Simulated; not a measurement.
The reference is MoS2 in the 2H-MoS2 type structure (space group P6_3/mmc, No. 194; a = 3.149 Å, c = 12.090 Å; layered, stacked along the Cartesian z axis).

Computed with PBE-D3(BJ) (PAW; 420 eV plane waves; scalar-relativistic without spin-orbit coupling).

For the base:

- Smallest direct gap: 1.70 eV

One thing is altered: a free-standing slab of 2 layers (6 atoms, 3 a layer) is cut normal to the stacking axis, with 15 Å of vacuum and the in-plane cell relaxed.

Task: Predict the new gap character.

Result: The gap character comes out as indirect, Γ → K–Γ (47 % along).

Task: What happens to the smallest direct gap?

Result: The smallest direct gap rises by 0.04 eV, from 1.70 eV to 1.74 eV.

No phonon test of stability was made. k-point labels follow each cell's own Brillouin zone.
